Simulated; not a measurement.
Reference: ZnSe (P4/nmm), PBEsol+D3BJ, rigid bands (plane waves, PAW, scalar-relativistic); axes and stresses refer to this cell.

```
ZnSe
1.0
    4.00842     0.00000     0.00000
    0.00000     4.00842     0.00000
    0.00000     0.00000     4.97236
Zn Se
2 2
Direct
  0.00000   0.00000   0.00000
  0.50000   0.50000   0.00000
  0.00000   0.50000   0.29525
  0.50000   0.00000   0.70475
```

- band gap = 1.35 eV
- Seebeck coefficient, n-type 1e19 cm⁻³ = -201 μV/K
- hole conductivity mass = 0.57 mₑ

Q: Change: functional r2SCAN on the same cell. What happens to band gap, Seebeck coefficient, n-type 1e19 cm⁻³, hole conductivity mass?

A: band gap increases to 1.86 eV; Seebeck coefficient, n-type 1e19 cm⁻³ moves little, to -200 μV/K; hole conductivity mass goes up to 0.58 mₑ.

Masses are for dilute carriers at 300 K, harmonic means over directions unless an axis is named. Seebeck coefficients are for the stated density at 300 K, with one relaxation time for all states and whether or not that doping can be reached. Spin-orbit coupling is left out unless a row names it; without it hole values can be well off, since Se splits the top valence bands. 

ZnSe (P4/nmm) is not the form stable at room temperature and pressure; it is a metastable, high-pressure, high- or low-temperature or hypothetical form. PBEsol with a dispersion correction tends to overbind, so the cell can be too small, which shifts the gap.
